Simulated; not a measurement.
# HfC: pressure series

The reference is HfC in the rock salt structure (space group Fm-3m, No. 225).

```
CELL_PARAMETERS angstrom
      0.00000     2.32572     2.32572
      2.32572     0.00000     2.32572
      2.32572     2.32572     0.00000
ATOMIC_POSITIONS crystal
  Hf 0.00000 0.00000 0.00000
  C  0.50000 0.50000 0.50000
```

Cell and atoms are relaxed at each pressure.

Calculations: PBE, no spin-orbit coupling.

Notes on the quantities. enthalpy: H = E + PV relative to the base's energy.

| variant | shortest interatomic distance | density | enthalpy |
|---|---|---|---|
| base | 2.326 Å | 12.57 g/cm³ | – |
| pressure −1 GPa | 2.329 Å | 12.52 g/cm³ | -0.08 eV/atom |
| pressure 0.9 GPa | 2.323 Å | 12.62 g/cm³ | +0.07 eV/atom |
| pressure 2.1 GPa | 2.319 Å | 12.68 g/cm³ | +0.16 eV/atom |
| pressure 4.5 GPa | 2.311 Å | 12.81 g/cm³ | +0.35 eV/atom |
| pressure 9 GPa | 2.298 Å | 13.03 g/cm³ | +0.69 eV/atom |
| pressure 15 GPa | … | 13.31 g/cm³ | +1.14 eV/atom |
| pressure 22.5 GPa | 2.263 Å | 13.65 g/cm³ | +1.69 eV/atom |
| pressure 30 GPa | 2.246 Å | … | +2.23 eV/atom |

Question: What belongs in the blanks?

Answer: 
- pressure 15 GPa, shortest interatomic distance: 2.282 Å
- pressure 30 GPa, density: 13.96 g/cm³

Load acts through the strain it causes; cell and atoms are relaxed under it. No phonon test of stability was made. No other phases were tried under pressure. The final runs are not spin-polarised.
